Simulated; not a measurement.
The (110) surface of cubic BaZrO3 in its 1x1 cell (cut with top plane 2 O, bottom plane 2 O), relaxed from an ideal cut (the real face may reconstruct), outermost plane spacing 1.49 Å in the ideal cut (one of several cuts of this face), with 2 O a cell over the bulk's ratio, from a spin-polarised start (in the relaxation 2 Ba–O bonds broke)

All values below come from PBE (plane waves to 420 eV, PAW).

Slab: 22 atoms, Ba4O14Zr4, 12.0 Å thick at the start; k 6x5x1, smearing 0.025 eV, dipole-corrected; all atoms relaxed; start symmetry kept, larger cells not searched; spin-polarised from one start with parallel moments (other orders not tried), ending with about 4.0 μB a cell, a value that depends on the mesh; orders that need a larger cell were not tried, no spin-orbit, no U. The slab shows no gap over 0.04 eV on its mesh.

- work function of the top face: 6.33 eV
- ionisation potential (bulk valence edge below the top vacuum level): 5.89 eV
- energy released by relaxation: 1.44 eV
- cost: roughly 26 core-minutes
